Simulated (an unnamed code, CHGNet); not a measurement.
For SrO2 (I4/mmm, No. 139; cell taken from a computed entry), the machine-learned potential CHGNet 0.3.0 (trained on PBE and PBE+U data) gives:

* **equilibrium lattice constant a**: 3.576 Å
* **c axis length**: 6.670 Å

Q: What does r²SCAN+rVV10 in the unnamed code (PAW) give for the same quantities?

A: 
- lattice constant a: 3.524 Å (shrinks by 1.5 %)
- lattice parameter c: 6.623 Å (shrinks by 0.7 %)

Changes are worked out from the printed values.

Unless a cell is named, each level is at its own relaxed cell (CHGNet 0.3.0 14.22, r²SCAN+rVV10 13.71 Å³/atom).

Caveats: the relaxation could not lower the start's symmetry, so the cell can be a saddle point above a distorted one (CHGNet 0.3.0). The unnamed code's density-functional and Hartree–Fock values are scalar-relativistic unless marked +SOC, with PAW data made under PBE.

The unnamed code is a quantum-chemistry and plane-wave program.
